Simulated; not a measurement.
rock salt PbTe, (001) cell, strained to PbSe -1.0% (held in plane at the lattice of PbSe strained by -1 %): strain -6.28 and -6.28 % in plane, +0.60 % along the normal after relaxing.

```xyz
4
Lattice="4.3534 0.0000 0.0000 0.0000 4.3534 0.0000 0.0000 0.0000 6.6085" Properties=species:S:1:pos:R:3 pbc="T T T"
Pb     0.0000     0.0000     0.0000
Te     2.1767     2.1767     0.0000
Pb     2.1767     2.1767     3.3043
Te     0.0000     0.0000     3.3043
```

Methods: PBE (plane waves to 420 eV, PAW); PBE with spin-orbit coupling (plane waves to 420 eV, PAW); HSE06 (plane waves to 420 eV, PAW); HSE06 with spin-orbit coupling (plane waves to 420 eV, PAW). Geometries and values that name no level are of the first. Values not marked SOC have no spin–orbit coupling. Its k-point mesh 7×7×5, Fermi–Dirac width 0.01 eV. HSE06 ran on meshes of its own (5×5×3, 4×4×3); its edges and gaps are taken over the mesh and over extra points off it, mostly where PBE has its edges.

All levels ran on one geometry.

| level | mesh | gap (eV) | valence edge over the mean potential (eV) | conduction edge (eV) |
|---|---|---|---|---|
| PBE | 7×7×5 | 0.28 | 3.02 | 3.30 |
| HSE06 | 5×5×3 | ? | ? | ? |
| PBE+SOC | 7×7×5 | under 0.05 | – | – |
| HSE06+SOC | 4×4×3 | ? | ? | ? |

What belongs in the gaps?


- HSE06, gap (eV): 0.60
- HSE06, valence edge over the mean potential (eV): 2.81
- HSE06, conduction edge (eV): 3.41
- HSE06+SOC, gap (eV): 0.27
- HSE06+SOC, valence edge over the mean potential (eV): 2.63
- HSE06+SOC, conduction edge (eV): 2.90
